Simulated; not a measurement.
zinc blende GaP, (001) cell, strained to Si (held in plane at the lattice of Si): strain -0.63 and -0.63 % in plane, +0.53 % along the normal after relaxing.

```
CELL_PARAMETERS angstrom
      3.86904     0.00000     0.00000
      0.00000     3.86904     0.00000
      0.00000     0.00000     5.53532
ATOMIC_POSITIONS crystal
  Ga 0.00000 0.00000 0.00000
  P  0.50000 0.00000 0.25000
  Ga 0.50000 0.50000 0.50000
  P  0.00000 0.50000 0.75000
```

Methods: PBE (plane waves to 420 eV, PAW); r2SCAN (plane waves to 500 eV, PAW); PBE with spin-orbit coupling (plane waves to 420 eV, PAW); HSE06 (plane waves to 420 eV, PAW); HSE06 with spin-orbit coupling (plane waves to 420 eV, PAW). Geometries and values that name no level are of the first. Values not marked SOC have no spin–orbit coupling; PBE gaps are too small against experiment. Its k-point mesh 8×8×6, Fermi–Dirac width 0.01 eV. HSE06 ran on meshes of its own (5×5×4, 4×4×3); its edges and gaps are taken over the mesh and over extra points off it, mostly where PBE has its edges.

All levels ran on one geometry.

| level | mesh | gap (eV) | valence edge over the mean potential (eV) | conduction edge (eV) |
|---|---|---|---|---|
| PBE | 8×8×6 | 1.58 | 3.45 | 5.02 |
| r2SCAN | 8×8×6 | 1.82 | 3.26 | 5.08 |
| HSE06 | 5×5×4 | … | … | … |
| PBE+SOC | 8×8×6 | 1.55 | 3.47 | 5.02 |
| HSE06+SOC | 4×4×3 | … | … | … |

**Question.** Some entries are withheld; supply them.

**Answer.** 
- HSE06, gap (eV): 2.25
- HSE06, valence edge over the mean potential (eV): 3.01
- HSE06, conduction edge (eV): 5.26
- HSE06+SOC, gap (eV): 2.22
- HSE06+SOC, valence edge over the mean potential (eV): 3.04
- HSE06+SOC, conduction edge (eV): 5.26
